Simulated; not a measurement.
# TiO2 (P4₂/mnm, No. 136, rutile, run in a doubled cell of 12 atoms; start mp-1041565): c axis length of the 6-atom tetragonal cell by level of theory

No measured value is used here.

```json
[
 {"level (code)": "LDA", "value (Å)": "2.917"},
 {"level (code)": "PBEsol", "value (Å)": "___"},
 {"level (code)": "PBE-D3(BJ)", "value (Å)": "2.954"},
 {"level (code)": "r²SCAN", "value (Å)": "2.954"}
]
```

Task: Complete the blanks.

Result: 
- PBEsol, value (Å): 2.939

PBE-D3(BJ): the relaxation could not lower the start's symmetry, so the cell can be a saddle point above a distorted one. Cutoffs differ between the levels. The program's density-functional and Hartree–Fock values are scalar-relativistic unless marked +SOC, with PAW data made under PBE.

A start named mp-… is a Materials Project structure, which need not be a measured phase.
